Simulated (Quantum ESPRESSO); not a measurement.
Output of a Quantum ESPRESSO run (abridged):

```
     file Ti.pz-spn-rrkjus_psl.1.0.0.UPF: wavefunction(s)  3S 3D renormalized
     Message from routine setup:
     using ibrav=0 with symmetry is DISCOURAGED, use correct ibrav instead
     G-vector sticks info
     --------------------
     sticks:   dense  smooth     PW     G-vecs:    dense   smooth      PW
     Sum        4605    1675    495               184923    40523    6539

     bravais-lattice index     =            0
     lattice parameter (alat)  =      11.6452  a.u.
     unit-cell volume          =     645.6576 (a.u.)^3
     number of atoms/cell      =            6
     number of atomic types    =            2
     number of electrons       =        40.00
     number of Kohn-Sham states=           24
     kinetic-energy cutoff     =      60.0000  Ry
     charge density cutoff     =     660.0000  Ry
     scf convergence threshold =      1.0E-11
     mixing beta               =       0.7000
     number of iterations used =            8  plain     mixing
     Exchange-correlation= LDA
                           (   1   1   0   0   0   0   0)

     crystal axes: (cart. coord. in units of alat)
               a(1) = (   0.000000   0.701336   0.712831 )
               a(2) = (   0.408897   0.000000   0.712831 )
               a(3) = (   0.408897   0.701336   0.000000 )

     reciprocal axes: (cart. coord. in units 2 pi/alat)
               b(1) = ( -1.222801  0.712925  0.701429 )
               b(2) = (  1.222801 -0.712925  0.701429 )
               b(3) = (  1.222801  0.712925 -0.701429 )

     ./Ti.pz-spn-rrkjus_psl.1.0.0.UPF
     Pseudo is Ultrasoft + core correction, Zval = 12.0
     Using radial grid of 1177 points,  6 beta functions with:
     Q(r) pseudized with 0 coefficients

     ./Ge.pz-n-rrkjus_psl.1.0.0.UPF
     Pseudo is Ultrasoft + core correction, Zval =  4.0
     Using radial grid of 1207 points,  4 beta functions with:
     Q(r) pseudized with 0 coefficients

     atomic species   valence    mass     pseudopotential
     Ti               12.00    47.86700     Ti( 1.00)
     Ge                4.00    72.63000     Ge( 1.00)

      8 Sym. Ops., with inversion, found ( 4 have fractional translation)

   Cartesian axes

     site n.     atom                  positions (alat units)
         1        Ti     tau(   1) = (   0.6133459   1.0520045   1.0692458  )
         2        Ti     tau(   2) = (   0.4088973   0.7013363   0.7128305  )
         3        Ge     tau(   3) = (   0.2044486   0.1159028   0.3564153  )
         4        Ge     tau(   4) = (   0.2044486   0.5854335   0.3564153  )
         5        Ge     tau(   5) = (   0.4088973   0.2347653   0.7128305  )
         6        Ge     tau(   6) = (   0.4088973   1.1679073   0.7128305  )

     number of k points=    18  Gaussian smearing, width (Ry)=  0.0073
                       cart. coord. in units 2pi/alat
        k(    1) = (   0.0000000   0.0000000   0.0000000), wk =   0.0312500
        k(    2) = (   0.3057002   0.1782312  -0.1753572), wk =   0.2500000
        k(    3) = (  -0.6114005  -0.3564624   0.3507145), wk =   0.1250000
   [... 15 lines left out ...]

     Dense  grid:   184923 G-vectors     FFT dimensions: (  96,  80,  80)

     Smooth grid:    40523 G-vectors     FFT dimensions: (  60,  48,  48)

     Initial potential from superposition of free atoms

     starting charge      39.9950, renormalised to      40.0000

     Self-consistent Calculation

     iteration #  1     ecut=    60.00 Ry     beta= 0.70
     Davidson diagonalization with overlap
     ethr =  1.00E-02,  avg # of iterations =  2.0

     Threshold (ethr) on eigenvalues was too large:
     Diagonalizing with lowered threshold

     Davidson diagonalization with overlap
     ethr =  2.19E-04,  avg # of iterations =  2.8

     total energy              =    -287.14212683 Ry
     estimated scf accuracy    <       0.08230730 Ry

     iteration #  2     ecut=    60.00 Ry     beta= 0.70
     Davidson diagonalization with overlap
     ethr =  2.06E-04,  avg # of iterations =  4.3

     total energy              =    -287.13730500 Ry
     estimated scf accuracy    <       0.08567629 Ry

     iteration #  3     ecut=    60.00 Ry     beta= 0.70
     Davidson diagonalization with overlap
     ethr =  2.06E-04,  avg # of iterations =  4.1

     total energy              =    -287.15795093 Ry
     estimated scf accuracy    <       0.03986417 Ry

   [... 10 blocks of this kind left out ...]

     iteration # 14     ecut=    60.00 Ry     beta= 0.70
     Davidson diagonalization with overlap
     ethr =  3.23E-12,  avg # of iterations =  4.4

     total energy              =    -287.16419808 Ry
     estimated scf accuracy    <          3.4E-10 Ry

     iteration # 15     ecut=    60.00 Ry     beta= 0.70
     Davidson diagonalization with overlap
     ethr =  8.40E-13,  avg # of iterations =  2.3

     End of self-consistent calculation

          k = 0.0000 0.0000 0.0000 (  5087 PWs)   bands (ev):

   -45.2478 -45.2305 -21.8891 -21.8754 -21.8587 -21.8481 -21.8078 -21.7997
    -1.9206   3.4072   3.7237   5.8181   5.9135   6.4583   7.3349   8.4486
     8.9290   8.9647   9.2101   9.4962  10.0598  12.5500  13.0621  13.2427

          k = 0.3057 0.1782-0.1754 (  5065 PWs)   bands (ev):

   -45.2460 -45.2323 -21.8890 -21.8769 -21.8627 -21.8429 -21.8117 -21.7998
    -1.3407   2.6903   2.8850   4.4649   6.3920   6.9631   7.8564   8.1875
     9.0174   9.5729   9.7778   9.9097  10.6105  12.0556  12.8791  13.0437

   [... 16 blocks of this kind left out ...]

     the Fermi energy is    10.9526 ev

!    total energy              =    -287.16419808 Ry
     estimated scf accuracy    <          9.3E-12 Ry
     smearing contrib. (-TS)   =      -0.00046214 Ry
     internal energy E=F+TS    =    -287.16373594 Ry

     The total energy is F=E-TS. E is the sum of the following terms:
     one-electron contribution =    -103.71168143 Ry
     hartree contribution      =      67.98050619 Ry
     xc contribution           =     -63.76490206 Ry
     ewald contribution        =    -187.66765864 Ry

     convergence has been achieved in  15 iterations

     Forces acting on atoms (cartesian axes, Ry/au):

     atom    1 type  1   force =     0.00000000   -0.00000000    0.00000000
     atom    2 type  1   force =    -0.00000000    0.00000000    0.00000000
     atom    3 type  2   force =     0.00000000   -0.00539421    0.00000000
     atom    4 type  2   force =     0.00000000    0.00539421    0.00000000
     atom    5 type  2   force =     0.00000000    0.00539421    0.00000000
     atom    6 type  2   force =     0.00000000   -0.00539421   -0.00000000

     Total force =     0.010788     Total SCF correction =     0.000001

          total   stress  (Ry/bohr**3)                   (kbar)     P=      -62.98
  -0.00042747   0.00000000   0.00000000          -62.88        0.00        0.00
   0.00000000  -0.00037786  -0.00000000            0.00      -55.59       -0.00
   0.00000000   0.00000000  -0.00047912            0.00        0.00      -70.48

   JOB DONE.
```

### Question
What input produced this log?

### Answer
Other spellings and defaults could give the same log, and not every line can be read from it. The input that was run (DFT, LDA (PZ), plane waves, PSlibrary ultrasoft (LDA) pseudopotentials):

```fortran
&control
   calculation = 'scf'
   prefix = 'tige2'
   outdir = './work'
   pseudo_dir = './'
   tprnfor = .true.
   tstress = .true.
/
&system
   ibrav = 0
   nat = 6
   ntyp = 2
   ecutwfc = 60
   ecutrho = 660
   occupations = 'smearing'
   smearing = 'gaussian'
   degauss = 0.0073499
/
&electrons
   conv_thr = 1.0e-11
   mixing_beta = 0.7
/
ATOMIC_SPECIES
Ti    47.8670  Ti.pz-spn-rrkjus_psl.1.0.0.UPF
Ge    72.6300  Ge.pz-n-rrkjus_psl.1.0.0.UPF
ATOMIC_POSITIONS crystal
Ti    0.75000000    0.75000000    0.75000000
Ti    0.50000000    0.50000000    0.50000000
Ge    0.08263000    0.41737000    0.08263000
Ge    0.41737000    0.08263000    0.41737000
Ge    0.16737000    0.83263000    0.16737000
Ge    0.83263000    0.16737000    0.83263000
K_POINTS automatic
4 4 4  0 0 0
CELL_PARAMETERS angstrom
   0.00000000     4.32191200     4.39274400
   2.51978700     0.00000000     4.39274400
   2.51978700     4.32191200     0.00000000
```

The starting cell comes from a database of computed structures (which also holds hypothetical and non-ambient phases and stackings), without a prior relaxation at this level. Its lattice was rescaled by up to half a per cent. Spin polarisation is off. With a pressure of about -6 GPa the cell is away from its equilibrium volume at this level.
